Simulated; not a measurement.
## KNbO3 under a change: K → Na

Consider KNbO₃ in the cubic perovskite structure (space group Pm-3m, No. 221; a = 3.996 Å).

One thing is altered: every K is replaced by Na; the structure is relaxed again.

All numbers come from r2SCAN (PAW, no SOC). Settings: 8×8×8 k-points, 0.05 eV Fermi–Dirac smearing.

```json
[
 {"quantity": "volume per atom", "base": "12.76 Å³", "changed": "12.31 Å³", "shift": "-0.45 Å³"},
 {"quantity": "density", "base": "4.68 g/cm³", "changed": "4.42 g/cm³", "shift": "-0.26 g/cm³"},
 {"quantity": "space group", "base": "Pm-3m (No. 221)", "changed": "Pm-3m (No. 221)", "shift": "–"},
 {"quantity": "shortest interatomic distance", "base": "1.998 Å", "changed": "1.974 Å", "shift": "-0.024 Å"},
 {"quantity": "band gap", "base": "1.95 eV", "changed": "2.09 eV", "shift": "+0.14 eV"},
 {"quantity": "gap character", "base": "indirect, R → Γ", "changed": "indirect, R → Γ", "shift": "–"}
]
```

Final structure:

```
NaNbO3
1.0
    3.94834     0.00000     0.00000
    0.00000     3.94834     0.00000
    0.00000     0.00000     3.94834
Na Nb O
1 1 3
Direct
  0.00000   0.00000   0.00000
  0.50000   0.50000   0.50000
  0.00000   0.50000   0.50000
  0.50000   0.50000   0.00000
  0.50000   0.00000   0.50000
```

No phonon test of stability was made. Many cubic perovskites are stable only at high temperature; tilts and polar distortions were not tested. This is not the structure that KNbO3 has at room temperature and ambient pressure.
